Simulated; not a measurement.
# Effect of x(S) = 0.375, 12 atoms, P3m1 on MoSe2

Take MoSe$_{2}$ in the 2H-MoS2 type structure (space group P6_3/mmc, No. 194; a = 3.305 Å, c = 13.091 Å; layered, stacked along the Cartesian z axis) as the base.

The other end (x = 1) is MoS$_{2}$ (space group P6_3/mmc, No. 194; layered, stacked along the Cartesian z axis): 18.07 Å³/atom, gap 1.01 eV.

The change: a fraction x = 0.375 of the Se sites is given to S, ordered in a cell of 12 atoms (starting symmetry P3m1) and fully relaxed.

The values are results of r2SCAN+rVV10 (PAW; 500 eV plane waves; spin-orbit coupling left out), earlier PAW set, not measurements. Γ-centred 12×12×2 mesh, Fermi–Dirac width 0.05 eV, for the changed cell.

```json
[
 {"quantity": "volume per atom", "base": "20.64 Å³", "changed": "19.64 Å³", "shift": "-1.00 Å³"},
 {"quantity": "density", "base": "6.81 g/cm³", "changed": "6.16 g/cm³", "shift": "-0.65 g/cm³"},
 {"quantity": "band gap", "base": "0.98 eV", "changed": "0.50 eV", "shift": "-0.487 eV"},
 {"quantity": "gap character (in this cell's own zone, which can be folded)", "base": "–", "changed": "indirect, Γ → K", "shift": "–"},
 {"quantity": "valence-band top at Γ (three highest levels, from the VBM)", "base": "0.00, -0.98, -1.03 eV", "changed": "0.00, -0.55, -0.76 eV", "shift": "–"},
 {"quantity": "mixing energy", "base": "–", "changed": "+9 meV/atom", "shift": "–"},
 {"quantity": "deviation of the volume from the linear (Vegard-type) interpolation", "base": "–", "changed": "-0.2 %", "shift": "–"},
 {"quantity": "bowing parameter b of this ordering, from Eg = [1−x] Eg[0] + x Eg[1] − b x [1−x]", "base": "–", "changed": "2.1 eV", "shift": "–"},
 {"quantity": "mean first-shell distances", "base": "–", "changed": "Se–Mo 2.521 Å (end compound 2.527 Å), S–Mo 2.415 Å (end compound 2.404 Å)", "shift": "–"}
]
```

Each cell is one ordered arrangement of few atoms, which overstates ordering effects compared with a random alloy. Stability against distortions was not tested. k-point labels follow each cell's own Brillouin zone.
